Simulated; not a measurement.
PtSe2: biaxial strain +3.00 %, plane normal [001], relaxed out of plane

Base system: PtSe2 in the CdI2 type structure (space group P-3m1, No. 164; a = 3.739 Å, c = 4.635 Å; layered; relaxed with 0.1 eV smearing). Axes: x lies along a and z along c of the hexagonal cell.

It is then changed as follows: biaxial strain +3.00 %, plane normal [001], relaxed out of plane (Cartesian); in-plane vectors clamped, the third vector and the atoms free.

All numbers come from PBEsol-D3(BJ)/PAW, no SOC. k-mesh 18×18×13 (Γ-centred); smearing 0.1 eV (Fermi–Dirac).

Volume per atom: 19.12 Å³ (base 18.70 Å³)
Shortest interatomic distance: 2.525 Å (base 2.500 Å)
Pressure (mean of the normal stresses, compression positive): -4.1 GPa (base 0.0 GPa)
Band gap: zero (base zero)
Out-of-plane strain: -3.65 %
Ratio −ε⊥/ε∥: 1.22

Whether these cells are dynamically stable was not tested. All final runs are without spin polarisation.
